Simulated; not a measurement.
A calculation on HgO (P3₁21, No. 152; start mp-7826; the trigonal, cinnabar-type form; the common form of HgO is orthorhombic) returned lattice constant a 3.614 Å, lattice parameter c 8.746 Å, equilibrium volume per atom 16.49 Å³/atom.

**Question.** Which level of theory produced these numbers?
A. PBEsol
B. PBE
C. PBE-D4
D. LDA

**Answer.** A, PBEsol

The others give: PBE 3.809 Å, 9.014 Å, 18.88 Å³/atom; LDA 3.522 Å, 8.617 Å, 15.43 Å³/atom; PBE-D4 3.661 Å, 8.841 Å, 17.10 Å³/atom.

Unless a cell is named, each level is at its own relaxed cell (LDA 15.43, PBE 18.88, PBE-D4 17.10, PBEsol 16.49 Å³/atom).

Caveats: the relaxation could not lower the start's symmetry, so the cell can be a saddle point above a distorted one (PBE, LDA, PBE-D4, PBEsol). The program's density-functional and Hartree–Fock values are scalar-relativistic unless marked +SOC, with PAW data made under PBE.

A start named mp-… is a Materials Project structure.
